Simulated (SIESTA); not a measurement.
## A short convergence ladder for GaP (R3m, 2 atoms in the cell)

```xyz
2
Lattice="0.0000 2.7332 2.7332 2.7332 0.0000 2.7332 2.7332 2.7332 0.0000" Properties=species:S:1:pos:R:3 pbc="T T T"
Ga     0.0289     0.0289     0.0289
P      1.3666     1.3666     1.3666
```

Base method: GGA PBE, numerical atomic orbitals TZP, PseudoDojo PBE standard norm-conserving potentials (rewritten from UPF to PSML) (SIESTA).

Base settings: XC.functional = GGA; XC.authors = PBE; potentials = PseudoDojo PBE standard; PAO.BasisSize = TZP; PAO.EnergyShift = 0.01 Ry; MeshCutoff = 400 Ry; kgrid.MonkhorstPack = 4 4 4; OccupationFunction = FD; ElectronicTemperature = 0.02 eV; MaxSCFIterations = 150.

**The width of Fermi-Dirac smearing**

The mesh stays at the base's, so the ladder's end is converged at best in this setting alone.

Only quantities that move along the ladder and can be compared are tabulated.

```tsv
ElectronicTemperature	free energy less the last step's (meV/atom)	pressure (GPa)	largest difference of a force vector from the last step's (eV/Å)	gap on the mesh (eV)
1 eV	-377.48	5.08	0.125	1.561
0.5 eV	-41.74	1.96	0.053	1.512
0.2 eV	-0.72	1.37	0.006	1.493
0.1 eV	0.00	1.36	0.000	1.492
```

Widest ElectronicTemperature that holds the pressure within 1 GPa of the last step, with all finer ones: 0.5 eV; the step before is off by 3.7 GPa.

Widest ElectronicTemperature that holds the free energy within 2 meV/atom of the last step, with all finer ones: 0.2 eV; the step before is off by 42 meV/atom.

Widest ElectronicTemperature that holds the forces within 0.02 eV/Å of the last step, with all finer ones: 0.2 eV; the step before is off by 0.053 eV/Å.

On the base run: the starting cell has typed, rounded lattice constants, without a prior relaxation at this level. Its lattice was rescaled by up to half a per cent. One atom was moved a little off its site on purpose. Values carry the incompleteness of an atom-centred basis.
